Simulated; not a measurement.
Structure of amorphous Ga24O39W (periodic cell):

```
CELL_PARAMETERS angstrom
      9.27998     0.09662     0.04057
      0.09662     9.22341    -0.22940
      0.04057    -0.22940     9.19436
ATOMIC_POSITIONS crystal
  Ga 0.49775 0.25053 0.59544
  Ga 0.92872 0.71312 0.79741
  Ga 0.66206 0.61840 0.49139
  Ga 0.85051 0.25868 0.45675
  Ga 0.45339 0.37954 0.94558
  Ga 0.94500 0.08381 0.14700
  Ga 0.67498 0.94788 0.04406
  Ga 0.37345 0.98766 0.93109
  Ga 0.40922 0.47630 0.36866
  Ga 0.29107 0.68244 0.61902
  Ga 0.49996 0.21681 0.19813
  Ga 0.03956 0.54016 0.48690
  Ga 0.95801 0.71309 0.17907
  Ga 0.64410 0.62020 0.14372
  Ga 0.54076 0.69352 0.82011
  Ga 0.17668 0.24958 0.29888
  Ga 0.22492 0.66890 0.99111
  Ga 0.10393 0.31391 0.93618
  Ga 0.63148 0.97700 0.40817
  Ga 0.21847 0.86956 0.25545
  Ga 0.80970 0.36187 0.10194
  Ga 0.91314 0.08593 0.78418
  Ga 0.76782 0.41334 0.75034
  Ga 0.90778 0.88158 0.50352
  O  0.02024 0.70731 0.97240
  O  0.51389 0.58831 0.99116
  O  0.08437 0.22500 0.12065
  O  0.88476 0.89272 0.71503
  O  0.32489 0.70752 0.81679
  O  0.82551 0.06278 0.98182
  O  0.89862 0.37675 0.92101
  O  0.07173 0.01403 0.55191
  O  0.50656 0.63829 0.62245
  O  0.54332 0.61085 0.31989
  O  0.29364 0.23046 0.58816
  O  0.55881 0.89296 0.89070
  O  0.41898 0.17429 0.99746
  O  0.03932 0.33938 0.42690
  O  0.56165 0.35226 0.76399
  O  0.82487 0.22905 0.24449
  O  0.57523 0.02936 0.21725
  O  0.25305 0.44546 0.93977
  O  0.79943 0.46963 0.53478
  O  0.01558 0.91944 0.22384
  O  0.29724 0.87091 0.06519
  O  0.50185 0.05003 0.54605
  O  0.25471 0.53299 0.48227
  O  0.33540 0.34596 0.23136
  O  0.54590 0.32452 0.41779
  O  0.97680 0.70942 0.39882
  O  0.60536 0.35462 0.09526
  O  0.26233 0.06852 0.33708
  O  0.82452 0.22834 0.66688
  O  0.09280 0.14538 0.82981
  O  0.29821 0.83764 0.47079
  O  0.74908 0.61798 0.79834
  O  0.83040 0.54348 0.19054
  O  0.17765 0.66768 0.19602
  O  0.06887 0.62971 0.67031
  O  0.71403 0.80620 0.46916
  O  0.74982 0.79113 0.13199
  O  0.81498 0.05285 0.43429
  O  0.30301 0.97649 0.74277
  W  0.26357 0.03200 0.56311
```

Methods: PBE, scalar-relativistic without spin-orbit coupling; r2SCAN, scalar-relativistic without spin-orbit coupling; HSE06, scalar-relativistic without spin-orbit coupling. Neutral PBE cell, which sets geometry, pressure and energy: sampling: a 2×2×2 Γ-centred mesh; Fermi-Dirac width 0.02 eV; no spin polarisation. Exact exchange is cut at the faces of this 9 Å cell, which leaves hybrid gaps a finite-size error.

Preparation: random packing, a CHGNet melt and quench, and a DFT relaxation. O atoms were pushed apart under 1.9 Å during the dynamics, to hinder bonds among them. The hot cell started wider than the set density and was brought back towards it in steps. It is the lowest in DFT energy of 2 quenches. It is a model cell: composition and starting density were chosen by hand, and all elements were melted together. No dispersion term was used. Its density started from a set value of 5.13 and ended at 5.24 g/cm³. The simulated quench (nominally 280 K/ps over its main leg) is rapid and tends to freeze in more defects than a deposited or slowly cooled glass has. One small periodic cell is one sample of the glass; other quenches scatter about these values. Volume and shape were free in the relaxation.

**Question.** Give the pressure, the energy against reference phases and the spacing of the highest filled and lowest empty levels.

**Answer.** 
```json
{
  "Pressure on a 2×2×2 Γ-centred mesh": "0.10 GPa",
  "Largest force and stress component on that mesh (the relaxation ran on the zone centre alone)": "0.12 eV/Å and 0.2 GPa",
  "Energy relative to beta Ga2O3 + WO3 (P4/nmm) (lowest mix at this level among the phases computed, not always the ambient ones)": "0.134 eV/atom",
  "Level gap on a 2×2×2 Γ-centred mesh (PBE)": "1.72 eV",
  "Level gap at the zone centre (PBE)": "1.75 eV",
  "Level gap at the zone centre (r2SCAN)": "2.28 eV",
  "Level gap at the zone centre (HSE06)": "3.42 eV",
  "Distance between the nearest levels spread over more than a fifth of the atoms or a third of the atoms of their main element (six at least) (PBE, zone centre)": "2.05 eV"
}
```

**Question.** At PBE and the zone centre, how localised are the states just below and above the Fermi level (participation number: the atoms over which a state spreads)?

**Answer.** The highest filled state is spread over 2.6 atoms' worth, largest on O54, with weights by element (charge in smoothed Voronoi cells) O 0.95, Ga 0.05, W 0.00. The lowest empty state is spread over 59.7 atoms' worth, largest on Ga4, with weights by element (charge in smoothed Voronoi cells) O 0.53, Ga 0.47, W 0.01.

At PBE the levels at the filled edge of the gap are localised (band-tail or defect states), and the nearest spread-out levels lie 2.0 eV apart at the zone centre.

Bonds are counted up to Ga-Ga 2.68 Å, Ga-O 2.34 Å, Ga-W 2.86 Å, O-O 1.58 Å, O-W 2.51 Å, W-W 3.04 Å. Two cations that share two anions don't count as bonded, nor two that share one unless they lie closer than Ga-Ga 2.61 Å, Ga-W 2.78 Å, W-W 2.95 Å.

Added carriers, by PBE, scalar-relativistic without spin-orbit coupling on the zone centre alone. Charged cells keep the cell fixed and stand in a uniform background, with no image correction, at a width of 0.01 eV; where the count is odd the moment is locked at 1 μB, unless the neutral cell bore moments. Each starts from the undistorted neutral geometry alone. PBE's self-interaction favours spread-out carriers, so it can miss traps that a hybrid finds.

**Question.** What happens at PBE when the cell takes an extra electron and the atoms relax?

**Answer.** Relaxation lowers the charged cell by 0.01 eV. The largest moves are O48 0.02 Å, O41 0.02 Å, O52 0.02 Å, Ga12 0.02 Å. The level that holds the added charge spreads over 59.8 atoms' worth, most on Ga4 (weight 0.03): a carrier spread over the cell. No bond crosses its cut-off with a change of over 0.15 Å (metal-metal contacts aside). Made neutral again at that geometry, the cell lies +0.01 eV from the neutral start.

**Question.** What happens at PBE when the cell takes a hole and the atoms relax?

**Answer.** Relaxation lowers the charged cell by 0.11 eV. The largest moves are O58 0.13 Å, O60 0.13 Å, Ga13 0.12 Å, O45 0.09 Å. The level that was emptied spreads over 5.0 atoms' worth, most on O50 (weight 0.33): a localised (trapped) carrier, which neighbours of that atom can share. No bond crosses its cut-off with a change of over 0.15 Å (metal-metal contacts aside). Made neutral again at that geometry, the cell lies +0.45 eV from the neutral start.
